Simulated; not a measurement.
Cells marked so need not be the phases stable at ambient conditions, and some may be hypothetical.

 Where the default PAW files enter, the runs use the earlier of the program's two default sets.

The gap is the functional's own. No spin-orbit coupling. Mid-gap values are interpolated on the energy grid.

A. MgCdTe2 (P-4m2, not sure to be the ambient phase, 4 atoms a cell, 34.5 Å³ an atom), along the normal of (100)
B. ZnCu$_{2}$GeS$_{4}$ (I-42m, not sure to be the ambient phase, 8 atoms a cell, 18.4 Å³ an atom), along the normal of (100)
C. HgO (P3_121, not sure to be the ambient phase, 6 atoms a cell, 17.1 Å³ an atom, -3 GPa at this level), along the normal of (110)
D. MoSe₂ (P6_3/mmc, 6 atoms a cell, 20.0 Å³ an atom), along the normal of (110)

**Question.** Order them by mid-gap decay constant of the slowest evanescent state (highest first) at the level the program with PBEsol.

**Answer.** C (0.32 1/Å), D (0.20 1/Å), A (0.10 1/Å), B (0.05 1/Å)
